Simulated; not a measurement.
SrO in the rock salt type, held in plane at the (001) lattices named and relaxed along the normal at PBE; tensile side. Left out are strains over 5 %, unequal in-plane strains and gaps under 0.1 eV.

Method: PBE (plane waves to 420 eV, PAW). Spin–orbit coupling is left out; PBE gaps are too small against experiment.

```csv
in-plane lattice of,in-plane strain (%),PBE gap (eV)
SrO +1 %,1.000,3.26
SrO +2 %,2.000,3.20
LaN,2.210,withheld
SrO +3 %,3.000,3.14
BaO -3 %,4.070,3.08
```

**Question.** Fit y = a + b x to the rows shown by least squares, with x the second column and y the third, and predict the withheld row.

**Answer.** The fit gives a = 3.318 and b = -0.0587, with a root-mean-square miss of 0.001 on the rows shown. At x = 2.210 it predicts 3.19; the run gives 3.19, a miss of 0.00.
